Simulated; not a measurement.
Lattice thermal conductivity (direction average) of fluorite SrCl₂ from a three-phonon Boltzmann calculation with natural isotopes, PBEsol density-functional theory (plane waves, PAW); third-order constants from a 81-atom supercell out to 6.4 Å, harmonic mesh 3×3×3, k mesh 6×6×6, scattering mesh 13×13×13. Unless called populations, κ holds the coherence term between modes besides the Boltzmann populations.

| T (K) | κ (W/m/K) |
|---|---|
| 200 | ? |
| 250 | 3.64 |
| 300 | 3.07 |
| 400 | 2.36 |
| 500 | 1.93 |
| 600 | 1.64 |
| 800 | 1.28 |

Task: Fit a power law y = A x^b to κ (y) against T (x) over the rows shown, predict the withheld row, and say how far to trust it.

Result: With u = ln x and v = ln y, the means are 6.085 and 0.7786, Σ(u−ū)(v−v̄) = -0.8507 and Σ(u−ū)² = 0.9453, so the slope is -0.900 and the intercept 6.255. The largest residual of the fit is 0.021. At x = 200 it predicts 4.42; the computed value is 4.50, so the extrapolation misses by -0.08 (-1.7 %). The form of the fit is imposed, not derived, and one withheld row is a single test of it.

Computed at 300 K against measurement: lattice thermal conductivity 3.07 computed, 2.30 measured W/(m K) (+33 %; Plata, Jose J., Usanmaz, Demet, Nath, Pinku et al., arXiv (Cornell University) (2016), arXiv:1611.05481).  

Four-phonon, boundary and defect scattering are left out; adding them would lower the computed value.

Whether this phase is the stable one at each condition was not tested.

The PAW data sets were generated under PBE and serve the other functionals too.

The program is a quantum-chemistry and plane-wave code.
